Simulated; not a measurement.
**TlBr, pressure series**

Start from TlBr in the CsCl type structure (space group Pm-3m, No. 221).

```
TlBr
1.0
    3.83953     0.00000     0.00000
    0.00000     3.83953     0.00000
    0.00000     0.00000     3.83953
Tl Br
1 1
Direct
  0.00000   0.00000   0.00000
  0.50000   0.50000   0.50000
```

Cell and atoms are relaxed at each pressure.

The values are results of an electronic-structure code, LDA, PAW, cutoff 420 eV, no SOC, not measurements.

Notes on the quantities. enthalpy: H = E + PV relative to the base's energy.

```
case               band gap       enthalpy      density  shortest interatomic distance
-----------------  --------  -------------  -----------  -----------------------------
base                1.37 eV              –   8.34 g/cm³                        3.325 Å
pressure −2 GPa     1.57 eV  -0.37 eV/atom          ___                        3.405 Å
pressure −1 GPa     1.46 eV  -0.18 eV/atom          ___                        3.360 Å
pressure 0.9 GPa    1.29 eV  +0.16 eV/atom   8.56 g/cm³                        3.297 Å
pressure 2.1 GPa    1.19 eV  +0.36 eV/atom   8.81 g/cm³                        3.265 Å
pressure 4.5 GPa    0.90 eV  +0.75 eV/atom   9.25 g/cm³                        3.213 Å
pressure 9 GPa      0.45 eV  +1.44 eV/atom   9.91 g/cm³                        3.139 Å
pressure 15 GPa        zero  +2.30 eV/atom  10.62 g/cm³                        3.067 Å
pressure 22.5 GPa      zero  +3.31 eV/atom  11.35 g/cm³                        3.001 Å
pressure 30 GPa        zero  +4.26 eV/atom          ___                            ___
```

**Question.** Fill in the withheld entries from the trend.

**Answer.** 
- pressure −2 GPa, density: 7.76 g/cm³
- pressure −1 GPa, density: 8.08 g/cm³
- pressure 30 GPa, density: 12.01 g/cm³
- pressure 30 GPa, shortest interatomic distance: 2.945 Å

The mesh was chosen for an insulator and is coarse for the gapless case. With Tl present, leaving out spin-orbit coupling can change the band edges. Load acts through the strain it causes; cell and atoms are relaxed under it. Whether these cells are dynamically stable was not tested. No other phases were tried under pressure. All final runs are without spin polarisation. The zero or small gap of TlBr under pressure 15 GPa and TlBr under pressure 22.5 GPa can change with the level of theory.
